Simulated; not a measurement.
Consider a (11-20) superlattice of 7 layers of ZnSe and 7 of CdS (both in the wurtzite type), in-plane lattice that of CdS; the cell holds Zn14Se14Cd14S14 (ZnSe held in this type, which need not be the stable form). Offsets are the edge of CdS less that of ZnSe.

Methods: PBE (plane waves to 420 eV, PAW); HSE06 (plane waves to 420 eV, PAW). Geometries and values that name no level are of the first. Spin–orbit coupling is left out; PBE gaps are too small against experiment. Its k-point mesh 4×4×1, Fermi–Dirac width 0.01 eV. HSE06 ran on meshes of its own (3×3×1, 3×3×5); its edges and gaps are taken over the mesh and over extra points off it, mostly where PBE has its edges.

**Question.** Predict its period, gap and band alignment.

**Answer.** 
* **period**: 28.50 Å
* **in-plane lattice vector**: 7.268 Å
* **strain of bulk ZnSe held on this lattice, in plane and along the normal**: +3.68 and +2.74 %, then -2.17 %
* **PBE gap of the superlattice over the mesh and listed points off it**: 0.96 eV
* **HSE06 gap of the superlattice over the mesh and listed points off it**: 1.95 eV
* **valence offset, CdS less ZnSe (PBE)**: -0.51 eV
* **valence offset, CdS less ZnSe (HSE06 edges on the PBE line-up)**: -0.54 eV
